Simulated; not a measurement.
**A computed series for MgSe: response to strain**

Take MgSe in the rock salt structure (space group Fm-3m, No. 225; a = 5.508 Å) as the base. Axes: x, y, z lie along the cube axes.

Strains are applied to the cell and any free atomic positions relax; under biaxial strain the out-of-plane vector relaxes too.

The values are results of PBE, no SOC, not measurements.

Notes on the quantities. energy relative to the base: free energy F.

```tsv
biaxial strain, plane normal [111], relaxed out of plane (%)	energy relative to the base (meV/atom)
-2.5	11.4
-2.08	?
-1.67	5.0
-1.25	2.8
-0.83	1.2
-0.42	0.3
0	0.0
```

**Question.** Fit ΔE = Aε² + Bε³ (ε in %) to the rows shown and predict the withheld row.

**Answer.** Least squares on the printed values gives A = 1.74 and B = -0.035 meV/atom (largest residual 0.0 meV/atom); this predicts 7.8 meV/atom, and the run gives 7.8 meV/atom, in agreement.

Whether these cells are dynamically stable was not tested.
